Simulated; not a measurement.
The reference is a 12-atom supercell of ZrSi2 (space group Cmcm, No. 63; a = 3.689 Å, b = 14.858 Å, c = 3.667 Å for the conventional cell) at its relaxed geometry. The supercell is not the conventional cell: its edges are 7.65, 5.20 and 5.20 Å long.

Computed with DFT with r2SCAN, PAW potentials and a 500 eV plane-wave cutoff, no SOC.

Before the change:

The pressure comes out as 0.0 GPa.

One thing is altered: one Si atom is removed (from the Si site with two Si neighbours at 2.39 Å, not from the square Si net), atoms relaxed at fixed cell, starting from a slightly rattled geometry.

### Question
What does the calculation give for the largest displacement of a host atom from its site in the perfect cell after the change?

### Answer
The largest displacement of a host atom from its site in the perfect cell amounts to 0.27 Å.

### Question
What happens to the pressure?

### Answer
The pressure goes from zero to -2.6 GPa.

The cell is small, so the values are those of an ordered compound at a high defect concentration; dilute-limit values will differ. The final runs are not spin-polarised. The defect cell is not spin-polarised.
